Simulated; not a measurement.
System: Si₃Ru₂ (Pbcn, No. 60). Method: PBEsol (plane waves, PAW).

Numerical settings: plane-wave cutoff 500 eV, 4×6×8 k mesh (along the axes of the cell as run), gaussian smearing 0.02 eV, no spin polarisation, scalar-relativistic PAW data made under PBE.

Cell (relaxed at this level):

```xyz
40
Lattice="11.0237 0.0000 0.0000 0.0000 8.9363 0.0000 0.0000 0.0000 5.5170" Properties=species:S:1:pos:R:3 pbc="T T T"
Si     4.0741     0.9564     3.3424
Si     6.9496     7.9799     2.1746
Si     1.4377     3.5118     0.5839
Si     9.5860     5.4245     4.9331
Si     9.5860     3.5118     2.1746
Si     1.4377     5.4245     3.3424
Si     6.9496     0.9564     4.9331
Si     4.0741     7.9799     0.5839
Si     1.9859     0.5638     5.0387
Si     9.0378     8.3725     0.4782
Si     3.5260     3.9043     2.2803
Si     7.4978     5.0319     3.2367
Si     7.4978     3.9043     0.4782
Si     3.5260     5.0319     5.0387
Si     9.0378     0.5638     3.2367
Si     1.9859     8.3725     2.2803
Si     4.7027     6.3216     3.0655
Si     6.3211     2.6147     2.4515
Si     0.8092     7.0828     0.3070
Si    10.2145     1.8534     5.2099
Si    10.2145     7.0828     2.4515
Si     0.8092     1.8534     3.0655
Si     6.3211     6.3216     5.2099
Si     4.7027     2.6147     0.3070
Ru     5.5119     8.2655     4.1377
Ru     5.5119     0.6708     1.3792
Ru     0.0000     5.1389     1.3792
Ru     0.0000     3.7974     4.1377
Ru     5.5119     4.1033     4.1377
Ru     5.5119     4.8330     1.3792
Ru     0.0000     0.3648     1.3792
Ru     0.0000     8.5714     4.1377
Ru     2.7989     2.7942     4.2163
Ru     8.2248     6.1421     1.3006
Ru     2.7130     1.6739     1.4579
Ru     8.3108     7.2623     4.0591
Ru     8.3108     1.6739     1.3006
Ru     2.7130     7.2623     4.2163
Ru     8.2248     2.7942     4.0591
Ru     2.7989     6.1421     1.4579
```

### Question
Estimate the band gap that the calculation returns.

### Answer

band gap: 0.54 eV (on the SCF k mesh)

Note: the relaxation could not lower the start's symmetry, so the cell can be a saddle point above a distorted one.

Spin–orbit coupling is not included.

It cost about 30 core-minutes (a rough figure) of CPU time.
